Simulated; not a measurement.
Surface energy of the (10-1) surface of monoclinic ZrO2 in its 1x1 cell (cut with top plane O, bottom plane O), outermost plane spacing 0.60 Å in the ideal cut, worked from total energies, which count from the potentials' own zero.

These are LDA, at the PBE geometry (plane waves to 420 eV, PAW) values and carry that method's errors.

Model: 36-atom slab, O24Zr12, 11.8 Å thick at the start, 5x4x1 mesh, Fermi-Dirac 0.025 eV, dipole correction, single point; on the structure that PBE left under its start's symmetry; no spin, no spin-orbit, no U.

| quantity | value |
|---|---|
| slab, O24Zr12 | -62315.7779 eV |
| bulk cell, O8Zr4, on the slab's in-plane mesh | -20774.2996 eV |
| area of one face | 35.738 Å² |

Q: What surface energy follows, as the mean over the slab's two faces?

A: the slab holds N = 3 bulk cells, so E(slab) − N·E(bulk) = 7.121 eV. Divided by 2A = 71.48 Å² this is 99.6 meV/Å², and with 1 eV/Å² = 16.02 J/m², γ = 1.60 J/m².
